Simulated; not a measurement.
Step 2 of the relaxation of extra hole seeded on O in beta Ga2O3, charge +1: positions (Å) and forces (eV/Å). Computed with PBE, PAW (plane waves to 420 eV). Γ-point k-points, spin-polarised from a moment of 1 μB. The relaxation began from host sites, with small random moves.

```
120
Lattice="12.4550 0.0000 0.0019 0.0000 9.2503 0.0000 -2.7845 0.0000 11.4200" Properties=species:S:1:pos:R:3:forces:R:3 pbc="T T T"
Ga     0.0748    -0.0628     4.5273   -0.3473    1.2980    0.4117
Ga     1.5660     1.5085     1.8075   -0.1180    0.4611   -0.1974
Ga     3.3082    -0.0065     3.9129    0.2181    0.0374    0.0524
Ga     4.8254     1.5464     1.1749   -0.0733   -0.0351   -0.1050
Ga     6.2433     1.5436     4.5350   -0.1314   -0.0210    0.1824
Ga     7.7635    -0.0101     1.7768   -0.2567    0.0064   -0.1044
Ga     9.4516     1.5047     3.9001    0.7622    0.5253    0.3465
Ga    11.0448     0.0379     1.1948   -0.2443   -1.0453   -0.4053
O     -0.9852     1.5251     4.2093    0.3379    0.0782    0.1289
O      1.8913    -0.0052     0.6165   -0.0352   -0.0196   -0.0034
O      1.4022     0.0073     3.2062   -0.0063   -0.1010    0.0955
O      3.4474     1.5537     2.4804    0.1675   -0.0509    0.0360
O      2.9559     1.5401     5.0795    0.0391   -0.0584    0.1482
O      5.8137    -0.0002     1.4681    0.1555    0.0947    0.0530
O      5.2560    -0.0002     4.2374   -0.1606   -0.0229   -0.0302
O      8.0941     1.5428     0.6219   -0.0062   -0.0400   -0.0180
O      7.6009     1.5495     3.2346   -0.0449   -0.0307   -0.1931
O      9.6449    -0.0019     2.4675    0.2639    0.0087    0.0688
O      9.1677    -0.0249     5.0880    0.0859    0.1792    0.2552
O     12.0463     1.5178     1.5017    0.3859    0.8407    0.1446
Ga    -1.3847    -0.0026    10.2453    0.0523   -0.0419    0.0242
Ga     0.1504     1.5423     7.5494   -0.1107    0.0948   -0.5061
Ga     1.9053    -0.0039     9.6239    0.0278    0.0277    0.0112
Ga     3.4352     1.5448     6.8844   -0.1504   -0.0864   -0.0825
Ga     4.8468     1.5380    10.2412    0.0512    0.0322    0.0454
Ga     6.3746    -0.0013     7.5037    0.1022    0.0128    0.0109
Ga     8.1298     1.5392     9.6276    0.0080    0.0551   -0.0147
Ga     9.6885    -0.0132     6.9022   -0.3294    0.3575   -0.2962
O     -2.3785     1.5373     9.9542    0.0209    0.1249    0.0113
O      0.4838    -0.0216     6.3500    0.0236    0.3386   -0.3237
O     -0.0147     0.0032     8.9383   -0.0266    0.0002    0.0256
O      2.0564     1.5411     8.1911    0.1390    0.0025   -0.0003
O      1.5610     1.5451    10.7946    0.0211   -0.0485    0.0951
O      4.4343     0.0019     7.1787   -0.0204    0.0448   -0.0038
O      3.8488     0.0037     9.9466   -0.0020   -0.1551    0.0005
O      6.7185     1.5434     6.3319    0.0069   -0.0189   -0.0154
O      6.2159     1.5440     8.9360    0.0162   -0.0117   -0.0136
O      8.2939    -0.0010     8.1957    0.0562    0.0013   -0.0182
O      7.7934     0.0051    10.8029    0.0342    0.0046    0.2163
O     10.6566     1.5614     7.1655    0.1406   -0.3612    0.0432
Ga     0.0532     3.1410     4.5391   -0.5967   -1.2835    0.0833
Ga     1.5386     4.6246     1.7951   -0.0124    0.0436    0.0516
Ga     3.2989     3.0838     3.9273    0.0275    0.0487   -0.0978
Ga     4.8165     4.6287     1.1796   -0.0251   -0.0403   -0.0928
Ga     6.2404     4.6283     4.5407    0.0293   -0.0351   -0.1216
Ga     7.7693     3.0919     1.7819   -0.0121    0.0244    0.0303
Ga     9.5343     4.6608     3.9345   -0.0415   -0.5380   -0.1532
Ga    11.0661     3.1035     1.2054   -0.1686   -0.3298   -0.4603
O     -0.9607     4.6303     4.2483   -0.7110    0.1586   -0.1981
O      1.8610     3.0828     0.6310   -0.0467   -0.1564   -0.0369
O      1.3624     3.0959     3.2401    0.5473   -0.0874   -0.4624
O      3.4494     4.6267     2.4870    0.0034   -0.0215    0.0203
O      2.9637     4.6269     5.0875    0.0122    0.0036    0.1194
O      5.8159     3.0847     1.4641    0.1269    0.0749    0.0397
O      5.2522     3.0811     4.2348   -0.1610    0.0845   -0.0226
O      8.1055     4.6285     0.6092    0.0337    0.0044    0.1484
O      7.6093     4.6245     3.2192    0.0464    0.0264    0.0663
O      9.6822     3.0730     2.4693   -0.1470    0.0580    0.3034
O      9.2071     3.0973     5.1039   -0.2025   -0.1643   -0.9404
O     12.0432     4.6308     1.4864    0.1650    0.2401    0.0079
Ga    -1.3802     3.0893    10.2444   -0.0010   -0.1259    0.0521
Ga     0.1441     4.6259     7.5070    0.0051   -0.0030   -0.0667
Ga     1.9130     3.0850     9.6376   -0.0494    0.0010   -0.1154
Ga     3.4291     4.6315     6.8918    0.0126   -0.1152   -0.0723
Ga     4.8503     4.6225    10.2415   -0.0467   -0.0160   -0.0977
Ga     6.3722     3.0770     7.5087    0.0408    0.0763   -0.0032
Ga     8.1270     4.6235     9.6338    0.0442    0.0032   -0.0590
Ga     9.6235     3.0736     6.8658    0.4741    0.3268    0.5685
O     -2.3761     4.6283     9.9463   -0.0426   -0.0091   -0.0070
O      0.4911     3.0984     6.3131    0.0605   -0.2046    0.5845
O     -0.0126     3.0782     8.9292   -0.0149    0.0348    0.1070
O      2.0609     4.6191     8.1932    0.0086    0.0343    0.0570
O      1.5618     4.6245    10.7941    0.0040    0.0212    0.1429
O      4.4292     3.0789     7.1786    0.0187    0.1717    0.0035
O      3.8511     3.0780     9.9432    0.0096    0.0861    0.0043
O      6.7199     4.6208     6.3296   -0.0111    0.0388    0.0974
O      6.2187     4.6190     8.9343   -0.0253    0.0197   -0.0039
O      8.3000     3.0766     8.1945   -0.2395    0.0226    0.1414
O      7.7968     3.0861    10.8055    0.1274   -0.0664    0.2652
O     10.6577     4.6242     7.1924   -0.1447   -0.1830   -0.0304
Ga     0.0087     6.1540     4.5355    0.1140    0.6321    0.1310
Ga     1.5363     7.7101     1.7961    0.0469   -0.2375   -0.1115
Ga     3.3056     6.1683     3.9202   -0.1271    0.0024   -0.0717
Ga     4.8265     7.7131     1.1760   -0.1092   -0.1502   -0.0809
Ga     6.2515     7.7079     4.5362   -0.0320    0.0182   -0.0102
Ga     7.7657     6.1607     1.7952   -0.0859   -0.0004   -0.0120
Ga     9.5266     7.7211     3.8925    0.0370   -0.2423    0.2637
Ga    11.0508     6.1799     1.1745    0.0772    0.0130    0.0167
O     -0.9800     7.7362     4.2436   -0.2125   -0.8873   -0.0938
O      1.8750     6.1631     0.6201    0.0005    0.0428    0.0530
O      1.3757     6.1742     3.2336    0.1064    0.0054   -0.0877
O      3.4531     7.7070     2.4841    0.0571    0.0218   -0.0021
O      2.9452     7.7131     5.0865    0.0438    0.0120    0.0803
O      5.8185     6.1643     1.4693    0.0398    0.0702    0.0128
O      5.2427     6.1716     4.2369    0.0424   -0.0247    0.0154
O      8.0981     7.6984     0.6159    0.0016    0.0115   -0.0137
O      7.6150     7.7072     3.2271   -0.0674   -0.0333   -0.0817
O      9.6851     6.1716     2.4934    0.0597    0.0198   -0.0342
O      9.1936     6.1574     5.0993   -0.0207    0.3106   -0.1732
O     12.0525     7.7179     1.4848   -0.2206    0.2395   -0.0611
Ga    -1.3735     6.1664    10.2447   -0.0115    0.0750   -0.0425
Ga     0.1462     7.7115     7.4971    0.0792   -0.2094    0.1567
Ga     1.9067     6.1678     9.6300   -0.0341    0.0078   -0.0938
Ga     3.4350     7.7128     6.8849   -0.0703   -0.0200   -0.0319
Ga     4.8463     7.7001    10.2362   -0.0146    0.1519    0.0307
Ga     6.3721     6.1717     7.5029    0.0956   -0.0745    0.0300
Ga     8.1403     7.7108     9.6327   -0.1087    0.0278   -0.0760
Ga     9.6553     6.1595     6.8876    0.0421    0.0579    0.2174
O     -2.3804     7.7074     9.9448    0.0930   -0.0261    0.0326
O      0.4888     6.1686     6.3347   -0.0199   -0.0101   -0.1076
O     -0.0096     6.1735     8.9300   -0.0066   -0.0299    0.0704
O      2.0727     7.7113     8.1996   -0.0460   -0.0128   -0.0191
O      1.5659     7.7100    10.7947    0.0104   -0.0185    0.1277
O      4.4340     6.1697     7.1779   -0.0232   -0.0044   -0.0059
O      3.8499     6.1639     9.9418   -0.0310   -0.0766   -0.0116
O      6.7135     7.7090     6.3307    0.0166   -0.0238    0.0278
O      6.2132     7.7154     8.9322    0.0537   -0.0398    0.0160
O      8.2869     6.1665     8.2039    0.0377    0.0006   -0.0840
O      7.7952     6.1706    10.8010   -0.0219   -0.0086    0.0452
O     10.6608     7.7077     7.1803    0.0582   -0.2922    0.0515
```

The cell's energy here lies 0.36 eV above the relaxed end, reached after 5 steps. There the O atom that was seeded with 1 μB keeps only about 0.02 μB: in this PBE run the hole doesn't stay on it as a small polaron.
